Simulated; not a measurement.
Consider C in the diamond structure (space group Fd-3m, No. 227; a = 3.554 Å).

One thing is altered: a hydrostatic pressure of 7 GPa.

Levels (PAW): PBEsol (420 eV, no spin-orbit coupling); r2SCAN (500 eV, no spin-orbit coupling).

The geometry is relaxed with PBEsol.

```
Property                                         Value
--------------------------  --------------------------
PBEsol band gap                                4.07 eV
PBEsol smallest direct gap                     5.61 eV
PBEsol hole mass            0.29, 0.29, 0.53 mₑ (at Γ)
```

Task: What does r2SCAN give at this geometry for the band gap, smallest direct gap and hole mass?

Result: The band gap increases by 0.346 eV, from 4.07 eV to 4.41 eV; the smallest direct gap increases by 0.34 eV, from 5.61 eV to 5.95 eV; the hole mass (degenerate bands, along [100]) changes from 0.29, 0.29, 0.53 mₑ (at Γ) to 0.27, 0.27, 0.48 mₑ (at Γ).

Single points use the geometry relaxed with PBEsol. Their cutoffs differ, which shifts pressures a little. Load acts through the strain it causes; cell and atoms are relaxed under it. Masses are band curvatures over ±0.01 Å⁻¹ around the edge. No phonon test of stability was made. Competing high-pressure phases were not computed.
